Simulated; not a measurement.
Amorphous carbon (C80)

A CHGNet melt-quench gave the starting glass, which DFT then relaxed. The hot cell started wider than the set density and was brought back towards it in steps. It is the lowest in DFT energy of 2 quenches. It is a model cell: composition and starting density were chosen by hand, and all elements were melted together. The geometry includes D3(BJ) dispersion. It was annealed in between by ab initio MD, 81 steps of 1.0 fs from 2475 K.

The numbers are results of PBE-D3(BJ), scalar-relativistic without spin-orbit coupling (plane waves to 420 eV, PAW), not measurements. Geometry, pressure, stress and energy are those of the PBE run. Its sampling: a 2×2×2 Γ-centred mesh; Fermi-Dirac width 0.05 eV; no spin polarisation. The levels at the Fermi energy are partly filled. A closed spacing in one fast-quenched cell at PBE doesn't show the material to be a metal.

- Number of atoms in the cell: 80
- Density (volume relaxed, with D3(BJ)): 2.61 g/cm^3
- Volume per atom: 7.65 Å^3
- Pressure on a 2×2×2 Γ-centred mesh: 0.02 GPa
- Largest force and stress component on that mesh (the relaxation ran on one k-point at (1/4, 1/4, 1/4)): 0.22 eV/Å and 7.6 GPa
- Energy relative to graphite (lowest mix at this level among the phases computed, not always the ambient ones): 0.754 eV/atom
- Gap on a 2×2×2 Γ-centred mesh (PBE): within the smearing (under twice its width)

Neighbours within C-C 1.83 Å count as bonded.

```yaml
Mean coordination of C: 3.33 (54 with 3, 26 with 4)
Mean C-C bond: 1.495 Å (spread 0.083 Å, 133 counted)
Bond angle at C: mean 113.9°, spread 12.6°
```

Its density started from a set value of 3.03 g/cm³. The simulated quench (nominally 1600 K/ps over its main leg) is rapid and tends to freeze in more defects than a deposited or slowly cooled glass has. One small periodic cell is one sample of the glass; other quenches scatter about these values. The volume was free in the relaxation, at fixed shape. Stress components on the final sampling reach 7.6 GPa. On a 2×2×2 Γ-centred mesh force components of up to 0.22 eV/Å stay, since the relaxation ran on one k-point at (1/4, 1/4, 1/4).
